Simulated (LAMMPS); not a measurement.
Molecular dynamics of a melt made from Al (fcc), 16384 atoms, at 1030 K and 0 GPa, brought to that temperature within a few picoseconds.

Model: classical MD, pair style eam/alloy, file Al_zhou.eam.alloy; code LAMMPS.

state found: liquid
density: 2.3034 ± 0.0002 g/cm³
volume per atom: 19.451 ± 0.001 Å³
enthalpy per atom: -3.2167 ± 0.0002 eV
first peak of g(r): 2.78 Å, height 2.3
coordination number: 12.6 (counted to 3.90 Å)
most common Al-Al-Al angle: in the 3° bin centred on 55.5° (mean of all 96°)
self-diffusion coefficient of Al (not corrected for cell size; error set to 5 % at least): (1.19 ± 0.06) × 10^-4 cm²/s
mean frequency of the velocity spectrum: 4.1 THz
cost: very roughly 50 core-minutes

Potential: file Al_zhou.eam.alloy of the LAMMPS distribution; its header cites Zhou et al, Acta Mater, 49, 4005 (2001).

States go by the mean squared displacement: a species diffuses where it passes 1.5 Å², still rises and gives D over 1e-6 cm²/s; a crystal has left its structure where atoms lie 0.35 Å off their sites on average or a cubic box changes its shape by 3 %.

The ± values are statistical; the model's systematic error is not in them.
